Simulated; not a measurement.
The parent structure is SrCl$_{2}$ in the fluorite structure (space group Fm-3m, No. 225).

```
SrCl2
1.0
    0.00000     3.52050     3.52050
    3.52050     0.00000     3.52050
    3.52050     3.52050     0.00000
Sr Cl
1 2
Direct
  0.00000   0.00000   0.00000
  0.25000   0.25000   0.25000
  0.75000   0.75000   0.75000
```

Cartesian axes are those of the cell as printed.

Level of theory: PBE, PAW, 420 eV (no spin-orbit coupling).

The change: the cell is compressed by 0.50 % along z with no lateral relaxation, atoms relaxed at fixed cell.

Q: Predict the stress tensor and what it implies for the stiffness.

A: Stress of the strained cell less that of the base (GPa, compression positive):
```
   0.09    0.00    0.00
   0.00    0.09    0.00
   0.00    0.00    0.34
```

Then −Δσ_ii/ε with ε = -0.0050 gives relaxed-ion elastic constants: C33 ≈ 68 GPa.

No phonon test of stability was made.
